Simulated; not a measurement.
Effect of biaxial strain +0.42 %, plane normal [111], relaxed out of plane on ZnS

Base system: ZnS in the zinc blende structure (space group F-43m, No. 216; a = 5.3566 Å). Axes: x, y, z lie along the cube axes.

It is then changed as follows: tensile biaxial strain of 0.42 % in the plane normal to [111], as in epitaxy on a mismatched substrate; the out-of-plane cell vector and the atoms relax.

Level of theory: PBEsol/PAW, spin-orbit coupling left out. Settings: 11×11×11 k-points, 0.05 eV Fermi–Dirac smearing.

| quantity | base | changed | shift |
|---|---|---|---|
| shortest interatomic distance | 2.319 Å | 2.321 Å | +0.0015 Å |
| energy relative to the base (free energy F) | 0 meV/atom | +0.3 meV/atom | +0.3 meV/atom |
| pressure (mean of the normal stresses, compression positive) | -0.01 GPa | -0.45 GPa | -0.44 GPa |
| band gap | 2.09 eV | 2.04 eV | -0.05 eV |
| gap character | direct at Γ | direct at Γ | – |
| electron mass | 0.17 mₑ (at Γ) | 0.17 mₑ (at Γ) | – |
| hole mass | – | 0.14 mₑ out of plane, 1.4 mₑ in plane (at Γ) | – |
| valence-band top at Γ (three highest levels, from the VBM) | 0.00, 0.00, 0.00 eV | 0.00, -0.04, -0.04 eV | – |
| valley order (the lowest conduction-band minima on the path, energy above the VBM, named in the base's zone) | Γ 2.09 eV; X along ⟨100⟩ 3.17 eV; L along ⟨111⟩ 3.24 eV | Γ 2.04 eV; L along [111] 3.15 eV; X along [001] 3.16 eV; L along [1-1-1] 3.22 eV | – |
| out-of-plane strain | – | -0.28 % | – |
| mean in-plane stress (compression positive) | – | -0.7 GPa | – |

Final structure (turned so that z lies along the plane normal):

```xyz
2
Lattice="3.8036 0.0000 0.0000 1.9018 3.2940 0.0000 1.9018 -1.0980 3.0841" Properties=species:S:1:pos:R:3 pbc="T T T"
Zn     0.0000     0.0000    -0.0039
S      3.8036     0.0000     2.3170
```

Effective masses come from finite differences of ±0.01 Å⁻¹. No phonon test of stability was made. k-point labels follow each cell's own Brillouin zone.
